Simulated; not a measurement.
Step 2 of the relaxation of S on the Si site + 1 H in silicon, charge +1: positions (Å) and forces (eV/Å). All values below come from PBE, PAW (plane waves to 420 eV). 2×2×2 shifted k-points, no spin polarisation. The relaxation began from the geometry relaxed at the charge before, with small random moves. Other starts of this defect can end lower.

```
65
Lattice="10.9400 0.0000 0.0000 0.0000 10.9400 0.0000 0.0000 0.0000 10.9400" Properties=species:S:1:pos:R:3:forces:R:3 pbc="T T T"
S     -0.5481    -0.5546    -0.5448   -0.0171    0.0112   -0.0838
Si     0.0349     2.7989     2.8085   -0.0214    0.0152   -0.0133
Si     1.5579     1.5510     1.5543   -0.2440   -0.2218   -0.1300
Si     1.3958     4.1430     4.1493    0.0138    0.0049    0.0082
Si     2.8091     0.0246     2.8016   -0.0403    0.0627    0.0856
Si     2.7983     2.8012     0.0347    0.1343    0.0251    0.0045
Si     4.1479     1.3951     4.1495   -0.0207   -0.0250   -0.0156
Si     4.1471     4.1479     1.4013   -0.0241   -0.0161   -0.0549
Si     0.0059     0.0051     5.4705    0.0260   -0.0226    0.0489
Si     0.0283     2.7257     8.2386    0.1935    0.0388   -0.0990
Si     1.3741     1.3673     6.8379   -0.0385    0.0456    0.0256
Si     1.3889     4.1039     9.6099   -0.0528    0.0002   -0.0665
Si     2.7318     0.0263     8.2285   -0.0158    0.1018    0.0622
Si     2.7537     2.7518     5.5013    0.0223    0.0066   -0.0140
Si     4.1106     1.3887     9.6024   -0.0828   -0.0394    0.0046
Si     4.1220     4.1167     6.8624   -0.0465   -0.0256    0.0148
Si     0.0098     5.4704     0.0077   -0.0245    0.0113    0.0166
Si     0.0310     8.2270     2.7299    0.0745    0.0101    0.0447
Si     1.3714     6.8328     1.3785    0.0281   -0.0096    0.0182
Si     1.3909     9.5988     4.1127   -0.0364   -0.0113   -0.0626
Si     2.7577     5.4973     2.7629   -0.0272   -0.0212   -0.0211
Si     2.7198     8.2339     0.0398    0.1540   -0.1209    0.1044
Si     4.1217     6.8579     4.1267   -0.0316    0.0100   -0.0270
Si     4.1098     9.6025     1.3920    0.0142   -0.0776   -0.0619
Si    -0.0008     5.4712     5.4770   -0.0063    0.0228    0.0189
Si    -0.0324     8.1422     8.1499    0.1344   -0.0643   -0.0254
Si     1.3787     6.8111     6.8194   -0.0393    0.0390    0.0124
Si     1.3861     9.4528     9.4713   -0.2442    0.1985    0.0044
Si     2.7305     5.4664     8.2153    0.0188    0.0165    0.0031
Si     2.7348     8.2101     5.4768   -0.0152   -0.0028    0.0389
Si     4.0869     6.8485     9.5771   -0.0133    0.0572    0.0090
Si     4.0903     9.5765     6.8543    0.0610   -0.0525   -0.0328
Si     5.4696     0.0080     0.0088    0.0337   -0.0135    0.0034
Si     5.4969     2.7575     2.7600   -0.0207   -0.0238   -0.0025
Si     6.8325     1.3720     1.3793   -0.0323    0.0227   -0.0137
Si     6.8606     4.1158     4.1252   -0.0028   -0.0108   -0.0011
Si     8.2253     0.0330     2.7275    0.0583    0.0493    0.0453
Si     8.2300     2.7219     0.0406   -0.0056    0.0754    0.0357
Si     9.6005     1.3860     4.1145   -0.0174   -0.0235   -0.0829
Si     9.6066     4.1081     1.3904   -0.0156   -0.0659   -0.0129
Si     5.4800    -0.0018     5.4774   -0.0077   -0.0132   -0.0056
Si     5.4733     2.7300     8.2154    0.0343    0.0153   -0.0154
Si     6.8184     1.3771     6.8195    0.0082   -0.0350    0.0185
Si     6.8510     4.0870     9.5789    0.0148    0.0065    0.0117
Si     8.1491    -0.0336     8.1450   -0.0647    0.0990    0.0106
Si     8.2131     2.7300     5.4771    0.0076    0.0169    0.0314
Si     9.4637     1.3854     9.4606    0.0352   -0.2680    0.1883
Si     9.5759     4.0881     6.8576   -0.0343    0.0268   -0.0114
Si     5.4763     5.4777     0.0004   -0.0111   -0.0304    0.0138
Si     5.4716     8.2045     2.7357    0.0344    0.0584   -0.0001
Si     6.8176     6.8121     1.3833    0.0089   -0.0022   -0.0172
Si     6.8558     9.5721     4.0896   -0.0380   -0.0250    0.0266
Si     8.2099     5.4627     2.7360    0.0332    0.0689   -0.0012
Si     8.1477     8.1396    -0.0219   -0.0704   -0.0018    0.0249
Si     9.5737     6.8480     4.0913   -0.0106   -0.0192    0.0075
Si     9.4660     9.4648     1.3772    0.1001    0.1104   -0.1014
Si     5.4773     5.4754     5.4815    0.0269   -0.0041    0.0065
Si     5.4617     8.2047     8.2084   -0.0410   -0.0056    0.0030
Si     6.8384     6.8401     6.8438    0.0411    0.0317    0.0071
Si     6.8175     9.5724     9.5772    0.0098   -0.0325    0.0029
Si     8.2015     5.4615     8.2088    0.0022   -0.0502   -0.0229
Si     8.2084     8.2030     5.4643   -0.0185   -0.0044    0.0064
Si     9.5707     6.8121     9.5756    0.0016   -0.0009    0.0016
Si     9.5774     9.5715     6.8231   -0.0215   -0.0227   -0.0820
H      0.6797     0.6978     0.6972    0.1279    0.1042    0.1074
```

The cell's energy here lies 0.025 eV above the relaxed end, reached after 4 steps.
